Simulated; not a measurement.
Thermal properties of YN in the rock salt structure at 300 K from quasi-harmonic lattice dynamics (plane waves, PAW), for several functionals and conditions. The first row is the reference, at zero pressure. The cell was generated from a structure type, relaxed within its symmetry, and need not be the phase found at ambient conditions. At this level the gap is small or closed. The runs at 0 and 5 GPa used a narrow Fermi–Dirac smearing (0.03 eV); those at 15 and 30 GPa were treated as metals, with a Methfessel–Paxton smearing of 0.15 eV.

| run | q mesh / k mesh | V (Å³/atom) | α_L (10⁻⁶/K) | bulk modulus B_T (GPa) | γ | C_P (J/mol/K) |
|---|---|---|---|---|---|---|
| PBEsol | 6×6×6 / 12×12×12 | 14.47 | 9.2 | 161 | 1.85 | 42.5 |
| PBEsol, coarser phonon mesh (4×4×4) | 4×4×4 / 12×12×12 | 14.47 | 9.2 | 161 | 1.85 | 42.6 |
| PBE | 6×6×6 / 12×12×12 | 14.93 | 10.3 | 149 | 1.95 | 43.1 |
| PBEsol, pressure 15 GPa | 6×6×6 / 18×18×18 | 13.38 | 5.5 | 224 | 1.49 | 40.5 |
| PBEsol, pressure 30 GPa | 4×4×4 / 12×12×12 | 12.61 | 3.9 | 281 | 1.29 | 39.1 |
| PBEsol, pressure 5 GPa | 6×6×6 / 12×12×12 | 14.05 | [?] | [?] | 1.70 | 41.8 |

Fill in the missing entries.


- PBEsol, pressure 5 GPa, α_L (10⁻⁶/K): 7.5
- PBEsol, pressure 5 GPa, bulk modulus B_T (GPa): 183

Whether this phase is the stable one at each condition was not tested. The runs of YN (PBE), YN (PBEsol) noted for some cells that some bands missed the eigensolver's tolerance; how far this moves their values was not measured.

The program is a quantum-chemistry and plane-wave code.
